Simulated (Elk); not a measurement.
Input and output of a self-consistent single point for MnBr₂ (P-3m1, 3 atoms in the cell) (Elk).

Method: Elk with LDA (PW92), all-electron FP-LAPW, Elk's shipped species files, APW+lo basis with extra local orbitals.

```xyz
3
Lattice="3.9094 0.0000 0.0000 -1.9547 3.3856 0.0000 0.0000 0.0000 6.5470" Properties=species:S:1:pos:R:3 pbc="T T T"
Mn     0.0000     0.0000     0.0000
Br     0.0000     2.2571     1.5197
Br     1.9547     1.1285     5.0272
```
Moments meant for the start (each program seeds them in its own way; μB, in the order of the atoms Mn Br Br): 4.0 0.0 0.0.

Reference input (self-consistent single point, DFT, PBEsol, all-electron FP-LAPW, Elk's shipped species files, APW+lo basis with extra local orbitals): xctype = 22; spinpol = true; rgkmax = 8; swidth = 0.00183747 Ha; ngridk = 6 6 3; reducebf = 0.7; gmaxvr = 16 1/bohr; nxlo = 2; lorbcnd = true; lmaxi = 3; nempty = 12 per atom; maxscl = 100. This run's input differs from it in these lines:

```diff
@@ -2,5 +2,2 @@
   0
-
-xctype
-  22
```

Output (repeated stretches shortened):

```
│ Self-consistent loop started │
│ Loop number : 1 │
 total energy                :     -6376.78028063
 total moment                :    4.982153550
│ Loop number : 2 │
 total energy                :     -6376.56198086
 total moment                :    4.985394966
RMS change in Kohn-Sham potential (target) :   0.1981284647     (  0.1000000000E-05)
Absolute change in total energy (target)   :   0.2182997627     (  0.1000000000E-03)
│ Loop number : 3 │
 total energy                :     -6376.56277823
 total moment                :    4.980069910
RMS change in Kohn-Sham potential (target) :   0.1975627567     (  0.1000000000E-05)
   [... lines left out ...]
│ Loop number : 56 │
 total energy                :     -6363.24697096
 total moment                :  -0.7703003015E-02
RMS change in Kohn-Sham potential (target) :   0.1040960755E-05 (  0.1000000000E-05)
Absolute change in total energy (target)   :   0.3423189264E-04 (  0.1000000000E-03)
│ Loop number : 57 │
 total energy                :     -6363.24699054
 total moment                :  -0.7619843412E-02
RMS change in Kohn-Sham potential (target) :   0.5425922816E-06 (  0.1000000000E-05)
Absolute change in total energy (target)   :   0.2813940227E-04 (  0.1000000000E-03)
Convergence targets achieved

│ Loop number : 58 │

Energies :
 Fermi                       :     0.947419990522E-01
 xc effective B-field        :    -0.213188127870E-01
 external B-field            :      0.00000000000
 total energy                :     -6363.24698344
 (external B-field energy excluded from total)

Density of states at Fermi energy :    234.8198984
 (states/Hartree/unit cell)

Estimated indirect band gap :   0.1504252473E-03
 from k-point      7 to k-point      3
Estimated direct band gap   :   0.3360166608E-03
 at k-point     12

Charges :
 core                        :    46.00000000
 valence                     :    49.00000000
 interstitial                :    4.651005131
 muffin-tins (core leakage)
  species :    1 (Mn)
   atom    1                 :    23.54177801     (  0.1382005621E-11)
   [... lines left out ...]
 error                       :   0.2251217311E-01

Moments :
 interstitial                :   0.4419518066E-02
 muffin-tins
  species :    1 (Mn)
   atom    1                 :  -0.4336131653E-02
  species :    2 (Br)
   atom    1                 :  -0.3848162622E-02
   atom    2                 :  -0.3848162622E-02
 total in muffin-tins        :  -0.1203245690E-01
 total moment                :  -0.7612938831E-02

│ Self-consistent loop stopped │
```

The run converged in 58 iterations. The count includes the last loop, which Elk runs after its targets are met. Against the reference run no clean gap remains on the mesh (levels overlap or are partly filled), against 1.50 eV before and the size of the net moment goes from 1.67 to 0.00 μB/atom.

The starting cell comes from a database of computed structures (which also holds hypothetical and non-ambient phases and stackings), without a prior relaxation at this level. Its lattice was rescaled by a random factor within 2.5 % of one. The starting moments vanished: the run ended in a non-magnetic state, whereas Mn²⁺ in MnBr₂ is high-spin d⁵. The lost gap and moment come with this other state and don't show what LDA gives for the high-spin one. Values depend on the basis (sphere radii, cutoffs, local orbitals), which need not be converged. The log's line on a gap gives a spacing of levels on this mesh, which the program prints for metals too.

Cost on one core of a shared machine: roughly 2 min.
